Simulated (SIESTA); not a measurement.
Short convergence ladders for Y (P-3m1, 2 atoms in the cell)

```xyz
2
Lattice="1.8195 -3.1515 0.0000 1.8195 3.1515 0.0000 0.0000 0.0000 5.7128" Properties=species:S:1:pos:R:3 pbc="T T T"
Y      1.8195     1.0505     1.4782
Y      1.8195    -1.0505     4.2846
```

Base method: GGA PBE, numerical atomic orbitals DZP, PseudoDojo PBE standard norm-conserving potentials (rewritten from UPF to PSML) run with SIESTA.

Base settings: XC.functional = GGA; XC.authors = PBE; potentials = PseudoDojo PBE standard; PAO.BasisSize = DZP; PAO.EnergyShift = 0.01 Ry; MeshCutoff = 300 Ry; kgrid.MonkhorstPack = 10 10 6; OccupationFunction = MP; OccupationMPOrder = 0; ElectronicTemperature = 0.1 eV.

Core times come from one kind of shared machine, to one figure; runs under 30 s give none.

**The k-point mesh at a smearing width of 0.02 eV**

In this ladder: ElectronicTemperature = 0.02 eV.

Only quantities that move along the ladder and can be compared are tabulated.

```csv
kgrid.MonkhorstPack,free energy less the last step's (meV/atom),pressure (GPa),largest difference of a force vector from the last step's (eV/Å),core time / last (rough)
4 4 2,31.77,-0.22,0.064,–
7 7 4,-4.94,-0.89,0.003,0.1
9 9 5,0.21,-1.07,0.005,0.1
14 14 8,-1.46,-1.05,0.003,0.3
20 20 11,-0.24,-1.05,0.002,0.6
25 25 14,0.00,-1.06,0.000,1
```

Coarsest kgrid.MonkhorstPack that holds the pressure within 0.05 GPa of the last step, with all finer ones: 9 9 5, at about 0.1 of the last step's time; the step before is off by 0.16 GPa.

Coarsest kgrid.MonkhorstPack that holds the free energy within 0.5 meV/atom of the last step, with all finer ones: 20 20 11; the step before is off by 1.5 meV/atom.

Coarsest kgrid.MonkhorstPack that holds the forces within 0.02 eV/Å of the last step, with all finer ones: 7 7 4, at about 0.1 of the last step's time; the step before is off by 0.064 eV/Å.

**The width of Fermi-Dirac smearing**

In this ladder: kgrid.MonkhorstPack = 16 16 10; OccupationFunction = FD; OccupationMPOrder = default.

Narrow widths need finer meshes than wide ones, but at the widths shown here the changes in free energy are far larger than the mesh error.

Only quantities that move along the ladder and can be compared are tabulated; pressure and forces are left out.

| ElectronicTemperature | free energy less the last step's (meV/atom) | core time / last (rough) |
|---|---|---|
| 1 eV | -2138.21 | 0.8 |
| 0.5 eV | -583.60 | 0.9 |
| 0.3 eV | -207.75 | 1 |
| 0.1 eV | 0.00 | 1 |

Widest ElectronicTemperature that holds the free energy within 5 meV/atom: not settled: the last two steps still differ by 210 meV/atom, over half the tolerance, so the ladder does not show it.

On the base run: the starting cell has typed, rounded lattice constants, without a prior relaxation at this level. Its lattice was rescaled by up to half a per cent. One atom was moved a little off its site on purpose. Values carry the incompleteness of an atom-centred basis.

Left out of this page: 2 runs of the series outside the window shown, repeating another row's setting, or not comparable.
